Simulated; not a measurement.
Gap of wurtzite GaP, (0001) cell, strained to AlP (GaP held in this type, which need not be the stable form; held in plane at the lattice of AlP), on one geometry relaxed at PBE.

Methods: r2SCAN (plane waves to 500 eV, PAW); HSE06 (plane waves to 420 eV, PAW). Geometries and values that name no level are of the first. No spin–orbit coupling. Its k-point mesh 9×9×5, Fermi–Dirac width 0.01 eV. HSE06 ran on meshes of its own (6×6×3); its edges and gaps are taken over the mesh and over extra points off it, mostly where PBE has its edges.

```csv
level,gap (eV)
r2SCAN,___
HSE06,2.05
```

### Question
Complete the blanks.

### Answer

- r2SCAN, gap (eV): 1.62
